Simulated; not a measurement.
```xyz
24
Lattice="3.0078 0.0000 0.0000 0.0000 3.0078 0.0000 0.0000 0.0000 25.6282" Properties=species:S:1:pos:R:3 pbc="T T T"
Mg     0.0000     0.0000     0.0176
O      1.5039     1.5039     0.0210
Mg     1.5039     1.5039     2.1488
O      0.0000     0.0000     2.1486
Mg     0.0000     0.0000     4.2757
O      1.5039     1.5039     4.2757
Mg     1.5039     1.5039     6.4027
O      0.0000     0.0000     6.4027
Mg     0.0000     0.0000     8.5297
O      1.5039     1.5039     8.5299
Mg     1.5039     1.5039    10.6608
O      0.0000     0.0000    10.6574
Ti     0.0000     0.0000    12.9428
N      1.5039     1.5039    12.8235
Ti     1.5039     1.5039    14.9835
N      0.0000     0.0000    14.9730
Ti     0.0000     0.0000    17.0602
N      1.5039     1.5039    17.1135
Ti     1.5039     1.5039    19.2465
N      0.0000     0.0000    19.1931
Ti     0.0000     0.0000    21.3232
N      1.5039     1.5039    21.3337
Ti     1.5039     1.5039    23.3639
N      0.0000     0.0000    23.4832
```

These are PBE (plane waves to 420 eV, PAW) values and carry that method's errors. Scalar-relativistic, without spin–orbit coupling; the runs are not spin-polarised. Its k-point mesh 12×12×2, Fermi–Dirac width 0.05 eV.

**Question.** This cell holds two materials in layers. Name them, and give its band alignment.

**Answer.** A (001) superlattice of 6 layers of MgO and 6 of TiN (both in the rock salt type), in-plane lattice that of MgO; the cell holds Mg6O6Ti6N6. TiN is a metal, and barriers are from its Fermi level to the edges of the other layer.
- hole barrier (PBE) = 3.38 eV
- electron barrier (PBE) = 1.08 eV
